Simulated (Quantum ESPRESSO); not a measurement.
Quantum ESPRESSO run on BaAlSn (P-6m2, 3 atoms in the cell): self-consistent single point

Method: LDA (PZ), GBRV 1.5 ultrasoft (LDA) pseudopotentials (plane waves; Quantum ESPRESSO 7.5).

This input was run:

```fortran
&CONTROL
 calculation = 'scf'
 prefix = 'BaAlSn'
 outdir = './out'
 pseudo_dir = './'
 verbosity = 'high'
 tprnfor = .true.
 tstress = .true.
/
&SYSTEM
 ibrav = 4
 celldm(1) = 8.8750984073
 celldm(3) = 1.102403959670
 nat = 3
 ntyp = 3
 ecutwfc = 40
 ecutrho = 200
 occupations = 'smearing'
 smearing = 'marzari-vanderbilt'
 degauss = 0.0099958
/
&ELECTRONS
 conv_thr = 1.0d-9
/
ATOMIC_SPECIES
Ba   137.3270  ba_lda_v1.uspp.F.UPF
Al    26.9815  al_lda_v1.uspp.F.UPF
Sn   118.7100  sn_lda_v1.4.uspp.F.UPF
ATOMIC_POSITIONS {crystal}
Ba    0.6666666667    0.3333333333    0.0000000000
Al    0.0000000000    0.0000000000    0.5000000000
Sn    0.3333333333    0.6666666667    0.5000000000
K_POINTS {automatic}
11 11 9  0 0 0
```

Output, abridged:

```
     G-vector sticks info
     --------------------
     sticks:   dense  smooth     PW     G-vecs:    dense   smooth      PW
     Sum        1069     859    253                31857    22881    3633

     bravais-lattice index     =            4
     lattice parameter (alat)  =       8.8751  a.u.
     unit-cell volume          =     667.4073 (a.u.)^3
     number of atoms/cell      =            3
     number of atomic types    =            3
     number of electrons       =        27.00
     number of Kohn-Sham states=           18
     kinetic-energy cutoff     =      40.0000  Ry
     charge density cutoff     =     200.0000  Ry
     scf convergence threshold =      1.0E-09
     mixing beta               =       0.7000
     number of iterations used =            8  plain     mixing
     Exchange-correlation=  SLA  PZ   NOGX NOGC
                           (   1   1   0   0   0   0   0)

     crystal axes: (cart. coord. in units of alat)
               a(1) = (   1.000000   0.000000   0.000000 )
               a(2) = (  -0.500000   0.866025   0.000000 )
               a(3) = (   0.000000   0.000000   1.102404 )

     reciprocal axes: (cart. coord. in units 2 pi/alat)
               b(1) = (  1.000000  0.577350 -0.000000 )
               b(2) = (  0.000000  1.154701  0.000000 )
               b(3) = (  0.000000 -0.000000  0.907108 )

     ./ba_lda_v1.uspp.F.UPF
     Pseudo is Ultrasoft + core correction, Zval = 10.0
     Using radial grid of  907 points,  7 beta functions with:
     Q(r) pseudized with  6 coefficients,  rinner =    1.700   1.700   1.700
                                                       1.700   1.700   1.700
                                                       1.700

     ./al_lda_v1.uspp.F.UPF
     Pseudo is Ultrasoft + core correction, Zval =  3.0
     Using radial grid of  893 points,  3 beta functions with:
     Q(r) pseudized with  8 coefficients,  rinner =    0.900   0.900   0.900
                                                       0.900   0.900

     ./sn_lda_v1.4.uspp.F.UPF
     Pseudo is Ultrasoft + core correction, Zval = 14.0
     Using radial grid of  891 points,  6 beta functions with:
     Q(r) pseudized with  8 coefficients,  rinner =    1.350   1.350   1.350
                                                       1.350   1.350

     atomic species   valence    mass     pseudopotential
     Ba               10.00   137.32700     Ba( 1.00)
     Al                3.00    26.98150     Al( 1.00)
     Sn               14.00   118.71000     Sn( 1.00)

     12 Sym. Ops. (no inversion) found

     point group D_3h (-62m)
     there are  6 classes
   Cartesian axes

     site n.     atom                  positions (alat units)
         1        Ba     tau(   1) = (   0.5000000   0.2886751   0.0000000  )
         2        Al     tau(   2) = (   0.0000000   0.0000000   0.5512020  )
         3        Sn     tau(   3) = (  -0.0000000   0.5773503   0.5512020  )

   Crystallographic axes

     site n.     atom                  positions (cryst. coord.)
         1        Ba     tau(   1) = (  0.6666667  0.3333333  0.0000000  )
         2        Al     tau(   2) = (  0.0000000  0.0000000  0.5000000  )
         3        Sn     tau(   3) = (  0.3333333  0.6666667  0.5000000  )

     number of k points=    80  Marzari-Vanderbilt smearing, width (Ry)=  0.0100
                       cart. coord. in units 2pi/alat
        k(    1) = (   0.0000000   0.0000000   0.0000000), wk =   0.0018365
        k(    2) = (   0.0000000   0.0000000   0.1007898), wk =   0.0036731
        k(    3) = (   0.0000000   0.0000000   0.2015797), wk =   0.0036731
   [... 77 lines left out ...]

     Dense  grid:    31857 G-vectors     FFT dimensions: (  40,  40,  45)

     Smooth grid:    22881 G-vectors     FFT dimensions: (  36,  36,  40)

     Initial potential from superposition of free atoms

     starting charge      25.9851, renormalised to      27.0000

     negative rho (up, down):  1.034E-01 0.000E+00

     Self-consistent Calculation

     iteration #  1     ecut=    40.00 Ry     beta= 0.70
     Davidson diagonalization with overlap

---- Real-time Memory Report at c_bands before calling an iterative solver
           234 MiB given to the printing process from OS
            98 MiB allocation reported by mallinfo(arena+hblkhd)
------------------
     ethr =  1.00E-02,  avg # of iterations =  2.8

     negative rho (up, down):  9.290E-02 0.000E+00

     total energy              =    -235.82400412 Ry
     estimated scf accuracy    <       0.41999380 Ry

     iteration #  2     ecut=    40.00 Ry     beta= 0.70
     Davidson diagonalization with overlap

---- Real-time Memory Report at c_bands before calling an iterative solver
           320 MiB given to the printing process from OS
           137 MiB allocation reported by mallinfo(arena+hblkhd)
------------------
     ethr =  1.56E-03,  avg # of iterations =  2.1

     negative rho (up, down):  9.206E-02 0.000E+00

     total energy              =    -235.96870575 Ry
     estimated scf accuracy    <       0.11534051 Ry

     iteration #  3     ecut=    40.00 Ry     beta= 0.70
     Davidson diagonalization with overlap

---- Real-time Memory Report at c_bands before calling an iterative solver
           328 MiB given to the printing process from OS
           138 MiB allocation reported by mallinfo(arena+hblkhd)
------------------
     ethr =  4.27E-04,  avg # of iterations =  2.2

     negative rho (up, down):  9.177E-02 0.000E+00

     total energy              =    -235.99161392 Ry
     estimated scf accuracy    <       0.00213972 Ry

   [... 4 blocks of this kind left out ...]

     iteration #  8     ecut=    40.00 Ry     beta= 0.70
     Davidson diagonalization with overlap

---- Real-time Memory Report at c_bands before calling an iterative solver
           331 MiB given to the printing process from OS
           142 MiB allocation reported by mallinfo(arena+hblkhd)
------------------
     ethr =  1.92E-10,  avg # of iterations =  3.6

     negative rho (up, down):  9.145E-02 0.000E+00

     total energy              =    -235.99265505 Ry
     estimated scf accuracy    <       0.00000001 Ry

     iteration #  9     ecut=    40.00 Ry     beta= 0.70
     Davidson diagonalization with overlap

---- Real-time Memory Report at c_bands before calling an iterative solver
           332 MiB given to the printing process from OS
           142 MiB allocation reported by mallinfo(arena+hblkhd)
------------------
     ethr =  3.70E-11,  avg # of iterations =  2.3

     negative rho (up, down):  9.145E-02 0.000E+00

     End of self-consistent calculation

          k = 0.0000 0.0000 0.0000 (  2869 PWs)   bands (ev):

   -20.5172 -13.5302 -13.5302 -13.4632 -13.4559 -13.4559  -5.7586  -5.5560
    -5.5560  -1.4255   6.4270   6.4270   6.4287   7.0525   7.6412   9.9880
     9.9880  10.8957

     occupation numbers
     1.0000   1.0000   1.0000   1.0000   1.0000   1.0000   1.0000   1.0000
     1.0000   1.0000   1.0000   1.0000   1.0000   1.0000   0.1720   0.0000
     0.0000   0.0000

          k = 0.0000 0.0000 0.1008 (  2863 PWs)   bands (ev):

   -20.5169 -13.5302 -13.5302 -13.4631 -13.4560 -13.4560  -5.7825  -5.5548
    -5.5548  -1.3585   5.9465   6.4622   6.4622   7.1810   8.0179   9.6208
     9.6208  10.9504

     occupation numbers
     1.0000   1.0000   1.0000   1.0000   1.0000   1.0000   1.0000   1.0000
     1.0000   1.0000   1.0000   1.0000   1.0000   1.0017   0.0000   0.0000
     0.0000   0.0000

   [... 78 blocks of this kind left out ...]

     the Fermi energy is     7.5855 ev

!    total energy              =    -235.99265505 Ry
     estimated scf accuracy    <          4.8E-10 Ry
     smearing contrib. (-TS)   =      -0.00005514 Ry
     internal energy E=F+TS    =    -235.99259991 Ry

     The total energy is F=E-TS. E is the sum of the following terms:
     one-electron contribution =     -89.24509913 Ry
     hartree contribution      =      57.89829035 Ry
     xc contribution           =     -74.26794392 Ry
     ewald contribution        =    -130.37784721 Ry

     convergence has been achieved in   9 iterations

     negative rho (up, down):  9.145E-02 0.000E+00

     Forces acting on atoms (cartesian axes, Ry/au):

     atom    1 type  1   force =     0.00000000    0.00000000    0.00000000
   [... zero for the other atoms too ...]

     Total force =     0.000000     Total SCF correction =     0.000000

     negative rho (up, down):  9.145E-02 0.000E+00
          total   stress  (Ry/bohr**3)                   (kbar)     P=      -32.74
  -0.00024088   0.00000000  -0.00000000          -35.43        0.00       -0.00
   0.00000000  -0.00024088  -0.00000000            0.00      -35.43       -0.00
  -0.00000000   0.00000000  -0.00018586           -0.00        0.00      -27.34

   JOB DONE.
```

The run converged in 9 iterations.

The starting cell comes from a database of computed structures (which also holds hypothetical and non-ambient phases and stackings), without a prior relaxation at this level. With a pressure of about -3 GPa the cell is away from its equilibrium volume at this level.

Cost on one core of a shared machine: roughly 60 s.
